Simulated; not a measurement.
Defect: Br vacancy in CaBr2 (P4_2/mnm), charge state +1. Computed with PBE, PAW (plane waves to 420 eV).

Cell of 48 host sites held at the relaxed PBE lattice; the Γ point alone; Fermi-Dirac width 0.01 eV, spin-restricted; finite-size errors left in. No zero-point or tunnelling terms. The charge state is imposed; whether it is stable for some Fermi level was not computed. Forms of the defect that were not tried may lie lower.

Barriers: single points on a 2×2×2 k-point mesh shifted by half a step at the bands' geometries (they differ from the bands' own by up to 0.05 eV, and are uncertain by about as much).

The step: one Br atom jumps into the vacancy from a nearby Br site. Atoms about the jump, Cartesian Å from the middle of the jump, before and after:

```csv
atom,x0,y0,z0,x1,y1,z1
Br1,1.57,0.31,1.05,-1.57,-0.31,-1.05
Ca2,-0.27,-1.92,1.25,-0.59,-1.97,1.09
Ca3,3.04,1.67,-1.11,3.17,1.79,-1.27
Br4,1.57,0.31,-3.28,1.74,0.35,-3.31
Br5,0.84,-3.04,-1.11,1.07,-2.96,-1.05
Br6,0.98,3.76,-1.11,0.93,3.62,-1.07
Ca7,-0.27,-1.92,-3.48,-0.38,-1.77,-3.31
```

Q: Predict the transition state.

A: 
```tsv
atom	x	y	z
Br1	0.34	0.32	-0.11
Ca2	-0.38	-2.03	1.21
Ca3	2.77	1.56	-1.19
Br4	1.80	0.24	-3.60
Br5	0.77	-3.33	-1.11
Br6	1.04	3.92	-1.16
Ca7	-0.21	-1.87	-3.37
```
It lies 0.37 eV above the start and 0.37 eV above the end. The saddle point's order was not checked.
